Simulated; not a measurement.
**VO2 under a change: pressure 30 GPa**

The reference is VO₂ in the rutile structure (space group P4_2/mnm, No. 136; a = 4.5372 Å, c = 2.8031 Å; ferromagnetic).

Now apply this change: a hydrostatic pressure of 30 GPa.

Level of theory: PBEsol, spin-orbit coupling left out, earlier PAW set. k-mesh 10×10×17 (Γ-centred); smearing 0.05 eV (Fermi–Dirac).

```tsv
quantity	base	changed	shift
volume per atom	9.62 Å³	8.73 Å³	-0.89 Å³
density	4.77 g/cm³	5.26 g/cm³	+0.49 g/cm³
c/a ratio	0.618	0.614	-0.004
shortest interatomic distance	1.905 Å	1.838 Å	-0.067 Å
band gap	zero	zero	–
magnetic state	ferromagnetic	ferromagnetic	–
largest site moment	0.79 μB	0.63 μB	-0.167 μB
```

Final structure:

```
VO2
1.0
    4.40127     0.00000     0.00000
    0.00000     4.40127     0.00000
    0.00000     0.00000     2.70297
V O
2 4
Direct
  0.00000   0.00000   0.50000
  0.50000   0.50000   0.00000
  0.29526   0.29526   0.50000
  0.70474   0.70474   0.50000
  0.79526   0.20474   0.00000
  0.20474   0.79526   0.00000
```

The magnetic state is the one reached from the starting moments; the real material's order can differ, and small cells can't hold many antiferromagnetic ones. Load acts through the strain it causes; cell and atoms are relaxed under it. No phonon test of stability was made. No other phases were tried under pressure. No Hubbard U is applied, and correlation can decide whether such a compound is a metal. The base started in Pnnm and relaxed to P4_2/mnm at this level.
